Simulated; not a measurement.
The starting structures come from a database of crystals and need not be the phases stable at ambient conditions.

 Where the default PAW files enter, the runs use the earlier of the program's two default sets.

Input:

```
CELL_PARAMETERS angstrom
      3.24090     0.00000     0.00000
      0.00000     4.86658     0.00000
      0.00000     0.00000     4.78800
ATOMIC_POSITIONS crystal
  Sn 0.50000 0.50000 0.50000
  Sn 0.00000 0.00000 0.00000
  O  0.00000 0.32104 0.29185
  O  0.00000 0.67896 0.70815
  O  0.50000 0.17896 0.79185
  O  0.50000 0.82104 0.20815
```

Space group of this cell: Pnnm. The cell is taken as given; by r2SCAN its mean pressure is -8.3 GPa.

The numbers are results of r2SCAN (plane waves, PAW), not measurements.

The current runs along the normal of the first two printed vectors; no spin-orbit coupling. Scaled by the factor s: the length along the current (ions clamped). The meshes follow the cell: 10×6×8 and 10×6 across at s = 0.97, 10×6×6 and 10×6 across at s = 1.00, 10×6×6 and 10×6 across at s = 1.03.

```tsv
s	mean pressure (GPa)	slowest mid-gap decay constant κ (1/Å)
0.97	-3.2	0.185
1.00	-8.3	0.170
1.03	-12.6	?
```

Problem. Take the slope of the slowest mid-gap decay constant κ against ln s from the two given rows, extrapolate to s = 1.03, and say what the run there gives.

Solution. Slope = (0.185 − 0.170) / ln 0.97 = -0.492 1/Å. The line gives 0.170 + (-0.492) × ln 1.03 = 0.155 1/Å. The run gives 0.154 1/Å, 0.001 1/Å under the line, 10 % of the predicted step.
